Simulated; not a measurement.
(GaN)7/(ZnO)7 zinc blende (110) superlattice on GaN (GaN and ZnO held in this type, which need not be the stable form)

A (110) superlattice of 7 layers of GaN and 7 of ZnO (both in the zinc blende type), in-plane lattice that of GaN; the cell holds Ga7N7Zn7O7 (GaN and ZnO held in this type, which need not be the stable form). Offsets are the edge of ZnO less that of GaN.

Values marked by level come from PBE (plane waves to 420 eV, PAW); HSE06 (plane waves to 420 eV, PAW). Geometries and values that name no level are of the first. Spin–orbit coupling is left out; PBE gaps are too small against experiment. Its k-point mesh 7×5×1, Fermi–Dirac width 0.01 eV. HSE06 ran on meshes of its own (6×5×6); its edges and gaps are taken over the mesh and over extra points off it, mostly where PBE has its edges.

```
Item                                                                                   Result
----------------------------------------------------------------------  ---------------------
period                                                                                22.85 Å
in-plane lattice vector                                                               3.216 Å
strain of bulk ZnO held on this lattice, in plane and along the normal  -1.51 %, then +1.45 %
PBE gap of the superlattice over the mesh and listed points off it                    0.80 eV
valence offset, ZnO less GaN (PBE)                                                   -0.33 eV
valence offset, ZnO less GaN (HSE06 edges on the PBE line-up)                        -0.78 eV
```

```yaml
crystal:
  lattice:
    - [3.21633, 0.00000, 0.00000]
    - [0.00000, 4.54853, 0.00000]
    - [0.00000, 0.00000, 22.84607]
  atoms:
    - { symbol: Ga, position: [0.00000, 0.99810, 0.00143] }
    - { symbol: N, position: [0.50000, 0.23536, 0.00081] }
    - { symbol: Ga, position: [0.50000, 0.48700, 0.07027] }
    - { symbol: N, position: [0.00000, 0.73601, 0.06997] }
    - { symbol: Ga, position: [0.00000, 0.98665, 0.14073] }
    - { symbol: N, position: [0.50000, 0.23658, 0.14084] }
    - { symbol: Ga, position: [0.50000, 0.48620, 0.21113] }
    - { symbol: N, position: [0.00000, 0.73637, 0.21113] }
    - { symbol: Ga, position: [0.00000, 0.98665, 0.28153] }
    - { symbol: N, position: [0.50000, 0.23658, 0.28142] }
    - { symbol: Ga, position: [0.50000, 0.48700, 0.35199] }
    - { symbol: N, position: [0.00000, 0.73601, 0.35229] }
    - { symbol: Ga, position: [0.00000, 0.99810, 0.42083] }
    - { symbol: N, position: [0.50000, 0.23536, 0.42145] }
    - { symbol: Zn, position: [0.50000, 0.49225, 0.49145] }
    - { symbol: O, position: [0.00000, 0.76713, 0.49254] }
    - { symbol: Zn, position: [0.00000, 0.01074, 0.56600] }
    - { symbol: O, position: [0.50000, 0.26823, 0.56659] }
    - { symbol: Zn, position: [0.50000, 0.51169, 0.63868] }
    - { symbol: O, position: [0.00000, 0.76884, 0.63847] }
    - { symbol: Zn, position: [0.00000, 0.01170, 0.71113] }
    - { symbol: O, position: [0.50000, 0.26857, 0.71113] }
    - { symbol: Zn, position: [0.50000, 0.51169, 0.78358] }
    - { symbol: O, position: [0.00000, 0.76884, 0.78379] }
    - { symbol: Zn, position: [0.00000, 0.01074, 0.85626] }
    - { symbol: O, position: [0.50000, 0.26823, 0.85567] }
    - { symbol: Zn, position: [0.50000, 0.49225, 0.93081] }
    - { symbol: O, position: [0.00000, 0.76713, 0.92972] }
```
